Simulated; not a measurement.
Consider this model of liquid or glassy (it is in mid-quench) Si₄₀O₂₀. The frame is taken from the quench, at a set temperature of 2320 K (mean kinetic temperature of the ramp that ends there 2249 K), run with the CHGNet potential and a short-range wall. O atoms were pushed apart under 1.9 Å during the dynamics, to hinder bonds among them. The volume is set by the preparation, not predicted. It is a model cell: composition and starting density were chosen by hand, and all elements were melted together. Formal charges leave 120 electrons over. Levels lie close to the Fermi energy in this frame, and no moments were tried. The stretch lasted under a few ps.

```xyz
60
Lattice="10.2850 0.0000 0.0000 0.0000 10.2850 0.0000 0.0000 0.0000 10.2850" Properties=species:S:1:pos:R:3 pbc="T T T"
Si     7.8733     5.7418     6.2914
Si     8.5714     2.1268     7.0599
Si     6.7618     4.1309     1.9314
Si     7.9837     1.7408     3.0656
Si     9.8528     3.5524     0.2760
Si     0.5858     7.6623     5.6211
Si     1.0847     3.3930     2.4448
Si     4.8467     0.2222     1.1413
Si     6.6535     6.3242     9.6665
Si     5.8848     8.2421     3.8634
Si     2.8592     6.9182     3.6472
Si     6.2509     8.4469     9.8878
Si     3.4375     7.7019     1.0155
Si     4.5730     0.9613     6.2567
Si     4.2017     7.8152     8.1401
Si     6.2787     4.4433     8.1985
Si     0.1736     7.4856     9.5782
Si     6.4455    10.0873     6.6442
Si     1.2130     4.7968     7.5001
Si     0.5006     9.0567     3.3988
Si     9.1084     7.2450     7.6746
Si     2.3980     0.3845     1.2203
Si     7.6570     2.2755     0.8287
Si     2.8623    10.2036     8.1144
Si     3.8429     0.9446     9.6434
Si     8.7561     5.5046     9.2821
Si     1.0618     6.2157     2.4120
Si     0.7367     9.6968    10.1999
Si    10.0380     5.4193     6.3031
Si     4.6025     1.0527     3.3319
Si     7.6679     1.1061     9.0335
Si     0.8166     2.6849     4.7567
Si     4.8044     5.2173     1.5329
Si     9.4174     9.6342     1.6489
Si     5.3989     5.9340     5.6332
Si     5.3719     3.9179     4.0924
Si     0.8236    10.1728     7.7948
Si     7.6550     6.9218     1.8401
Si     3.0695     9.1724     3.9655
Si     3.1586     3.7806     6.3231
O      7.3139     7.6029     3.2534
O      3.7342     4.2372     4.9570
O     10.0351     1.7641     4.0722
O      5.4179     8.7187     8.3987
O      2.1595     2.4413     3.9966
O      5.3118     8.9086     1.1648
O      7.9215     0.3215     6.1842
O      7.5742     5.4178     2.6848
O      0.7465     1.5029     7.4797
O      3.5351     7.3425     9.6008
O      5.9282     1.0071     7.4433
O      0.6639     9.2917     6.3128
O      3.4219     2.0949     6.6298
O      6.5568     1.1221     3.6749
O     10.0246     7.8378     4.3608
O      3.9764     7.0105     6.7528
O      3.8501     9.8182     6.9128
O      4.7954     2.6679     3.0674
O      7.4944     9.6399     9.5537
O      1.2727     4.7886     3.1209
```

These are PBE, scalar-relativistic without spin-orbit coupling (plane waves to 420 eV, PAW) values and carry that method's errors. Sampling: the zone centre alone; Fermi-Dirac width 0.1 eV; no spin polarisation. One k-point is coarse where levels lie close to the Fermi energy, as here: forces can move by some tenths of an eV/Å on a denser mesh.

### Question
What static pressure (without the ions' kinetic part) does the frame have on this sampling and cutoff?

### Answer
2.25 GPa

### Question
List the forces that the calculation returns.

### Answer

```
atom     Fx     Fy     Fz
----  -----  -----  -----
Si1   -2.45   0.08   0.75
Si2    0.55  -1.83  -0.74
Si3    0.88   0.68   0.92
Si4   -1.03  -0.54   1.11
Si5   -0.44   0.55  -0.44
Si6    2.94   0.31   4.80
Si7    0.36  -4.57  -2.07
Si8   -0.07   0.98   0.80
Si9   -0.19  -1.89   1.70
Si10   0.21  -0.86   0.79
Si11   1.16   1.01   0.75
Si12   1.58   3.37  -0.04
Si13  -0.34  -0.40  -0.32
Si14  -1.24   0.41  -1.90
Si15  -4.56  -2.43  -1.21
Si16   0.28   0.19  -1.03
Si17  -0.19  -0.82   0.31
Si18   4.56  -4.70  -4.31
Si19   4.38  -2.61   3.91
Si20   1.55  -0.32  -0.31
Si21  -0.12   0.60  -0.02
Si22   0.01   0.17   0.32
Si23   0.84   0.17  -0.97
Si24   1.22  -1.60   1.01
Si25   0.43   2.35   1.80
Si26   0.74  -0.77   0.69
Si27  -0.51   2.67  -2.34
Si28  -0.72   0.10  -0.16
Si29  -1.43   1.06  -4.00
Si30   2.42  -0.44   1.56
Si31  -0.40  -1.34   1.48
Si32  -0.94   0.40   3.92
Si33  -1.11   0.73  -0.64
Si34  -0.84  -0.37  -0.55
Si35  -0.08   0.93   0.86
Si36  -1.09   0.05  -0.45
Si37  -3.57   0.75  -1.69
Si38   0.61  -1.46  -1.08
Si39  -1.13   0.91  -0.58
Si40  -1.54  -1.79   2.47
O41   -1.63   2.73   1.79
O42    1.69   0.53  -2.32
O43   -2.70  -1.04  -1.18
O44    3.61   1.39   1.84
O45    1.02   0.19  -1.92
O46    1.25  -1.71  -2.10
O47    1.23   1.19   0.94
O48    1.35  -0.82  -1.80
O49   -1.79  -0.45  -0.26
O50    0.53   0.11  -0.01
O51   -2.54   4.18   3.19
O52   -0.24  -1.43   0.72
O53    0.38   1.70   0.21
O54    0.83  -0.81  -0.23
O55   -2.91   1.67  -3.90
O56    1.06  -0.17   0.84
O57    0.24   0.87  -2.95
O58   -1.17   0.96   0.33
O59   -1.07   0.75  -0.21
O60    0.14   0.41   1.94
```
(forces in eV/Å)
